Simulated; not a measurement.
Results of G0W0@PBEsol (unnamed code hard PAW, contour deformation) for MgS (model structure, within 0.1 Å of Fm-3m, No. 225, 6 atoms in the cell).

The cell is the one relaxed with PBEsol. Conventional cell: a = 5.1824 Å, b = 5.1824 Å, c = 5.1824 Å, α = 90.00°, β = 90.00°, γ = 90.00°.

The quasiparticle gap at Γ at a fixed k mesh 6×6×2:

| response cutoff | value (eV) |
|---|---|
| 100 eV, 435 empty bands | 5.117 |
| 150 eV, 800 empty bands | 5.171 |
| 200 eV, 1232 empty bands | 5.201 |

**Question.** Taking the value to converge with the response cutoff E as E^(−3/2), extrapolate from the last two rows.

**Answer.** With y = y∞ + c/w and weights w = 1837 and 2828 for the last two rows, y∞ = (w2 y2 − w1 y1)/(w2 − w1) = (2828 × 5.201 − 1837 × 5.171)/991 = 5.257 eV, which lies 0.056 beyond the last row. Successive pairs of rows give 5.236, 5.257. The limit also hangs on the law assumed, so its last digits aren't firm.

The other settings are not extrapolated, so this is the limit in one setting alone.

At the last cutoff the smallest gap on this mesh is 4.28 eV, with an edge away from Γ.

A model structure was made by putting elements into a prototype or built by hand; here it ended with the formula and space group of a phase in our tables.
